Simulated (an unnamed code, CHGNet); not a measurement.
**CdCO3 (R-3c, No. 167): properties by level of theory**

| level (code) | equilibrium lattice constant a (Å) | c axis length (Å) |
|---|---|---|
| CHGNet-r²SCAN (CHGNet) | 4.927 | 16.615 |
| PBE-D4 (unnamed code) | 4.980 | 16.301 |
| r²SCAN (unnamed code) | (withheld) | 16.298 |

Problem. Fill in the missing entries.

Solution. 
- r²SCAN (unnamed code), equilibrium lattice constant a (Å): 4.943

The unnamed code's density-functional and Hartree–Fock values are scalar-relativistic unless marked +SOC, with PAW data made under PBE.
